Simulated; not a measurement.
Consider a 32-atom cell of (Ga,In)As started in the zinc blende structure, site fractions Ga 0.125, In 0.875, short-range order -0.05 among the nearest mixed sites of the first mixed sublattice (0 is random, a negative value favours unlike neighbours), space group Fmm2 at the end, an ordered arrangement that its symmetry holds. Its start:

```yaml
crystal:
  lattice:
    - [-6.13662, 6.13662, 6.13640]
    - [6.13662, -6.13662, 6.13640]
    - [6.13694, 6.13694, -6.13640]
  atoms:
    - { symbol: In, position: [0.00633, 0.25419, 0.75000] }
    - { symbol: In, position: [0.00103, 0.49577, 0.49998] }
    - { symbol: In, position: [0.99887, 0.75428, 0.25330] }
    - { symbol: In, position: [0.25419, 0.00633, 0.75000] }
    - { symbol: In, position: [0.00448, 0.00448, 0.00539] }
    - { symbol: Ga, position: [0.25353, 0.25353, 0.50408] }
    - { symbol: In, position: [0.25099, 0.49557, 0.24670] }
    - { symbol: In, position: [0.49880, 0.74115, 0.75000] }
    - { symbol: In, position: [0.25105, 0.74579, 0.00002] }
    - { symbol: In, position: [0.49577, 0.00103, 0.49998] }
    - { symbol: In, position: [0.49557, 0.25099, 0.24670] }
    - { symbol: In, position: [0.74115, 0.49880, 0.75000] }
    - { symbol: Ga, position: [0.49945, 0.49945, 0.99592] }
    - { symbol: In, position: [0.74908, 0.74908, 0.49461] }
    - { symbol: In, position: [0.75428, 0.99887, 0.25330] }
    - { symbol: In, position: [0.74579, 0.25105, 0.00002] }
    - { symbol: As, position: [0.26512, 0.49911, 0.00050] }
    - { symbol: As, position: [0.25065, 0.75182, 0.75000] }
    - { symbol: As, position: [0.24861, 0.01462, 0.49950] }
    - { symbol: As, position: [0.49911, 0.26512, 0.00050] }
    - { symbol: As, position: [0.25113, 0.25113, 0.26681] }
    - { symbol: As, position: [0.48459, 0.48459, 0.75000] }
    - { symbol: As, position: [0.49914, 0.74959, 0.50038] }
    - { symbol: As, position: [0.74876, 0.99921, 0.99962] }
    - { symbol: As, position: [0.50126, 0.00126, 0.25000] }
    - { symbol: As, position: [0.75182, 0.25065, 0.75000] }
    - { symbol: As, position: [0.74959, 0.49914, 0.50038] }
    - { symbol: As, position: [0.99921, 0.74876, 0.99962] }
    - { symbol: As, position: [0.73433, 0.73433, 0.23319] }
    - { symbol: As, position: [0.00047, 0.00047, 0.75000] }
    - { symbol: As, position: [0.01462, 0.24861, 0.49950] }
    - { symbol: As, position: [0.00126, 0.50126, 0.25000] }
```

The mixing enthalpy is taken against the end members in the zinc blende type, relaxed in the same cell and mesh.

The numbers are results of PBE (plane waves to 420 eV, PAW), not measurements. Spin–orbit coupling is left out; PBE gaps are too small against experiment. Its k-point mesh 3×3×3, Fermi–Dirac width 0.01 eV.

| end member | weight | volume per atom (Å³) | PBE gap (eV) |
|---|---|---|---|
| GaAs | 0.125 | 23.70 | 0.16 |
| InAs | 0.875 | 29.65 | 0.00 |

Predict the alloy's volume, bond lengths, mixing enthalpy and gap.

The volume per atom comes out as 28.82 Å³. The As–In bonds (within 1.22 times the sum of covalent radii) is 2.675 Å on average, from 2.658 to 2.694 (56). The As–Ga bonds (within 1.22 times the sum of covalent radii) comes out as 2.525 Å on average, from 2.514 to 2.539 (8) and the mixing enthalpy per site of the mixed sublattice comes out as 12 meV. The departure of the mean lattice parameter from Vegard's line comes out as under 0.15 %, inside the noise of the relaxations and the PBE gap over the mesh and listed points off it is closed or nearly so.
